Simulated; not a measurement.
The parent structure is BeTe in the zinc blende structure (space group F-43m, No. 216).

```yaml
crystal:
  lattice:
    - [0.00000, 2.83176, 2.83176]
    - [2.83176, 0.00000, 2.83176]
    - [2.83176, 2.83176, 0.00000]
  atoms:
    - { symbol: Be, position: [0.00000, 0.00000, 0.00000] }
    - { symbol: Te, position: [0.25000, 0.25000, 0.25000] }
```

Cartesian axes are those of the cell as printed.

Calculations: PBE, spin-orbit coupling left out.

For the base:

The shortest interatomic distance is 2.452 Å and the smallest direct gap is 3.64 eV.

Perturbation: biaxial strain −0.42 %, plane normal [111], relaxed out of plane (Cartesian); in-plane vectors clamped, the third vector and the atoms free.

Problem. Estimate the effect on the shortest interatomic distance, out-of-plane strain, smallest direct gap and energy relative to the base.

Solution. The shortest interatomic distance drops by 0.007 Å (2.452 Å → 2.445 Å); the out-of-plane strain comes out as +0.16 %; the smallest direct gap falls by 0.07 eV (3.64 eV → 3.57 eV); the energy goes up by 0.4 meV/atom.

With Te present, leaving out spin-orbit coupling can change the band edges. Stability against distortions was not tested.
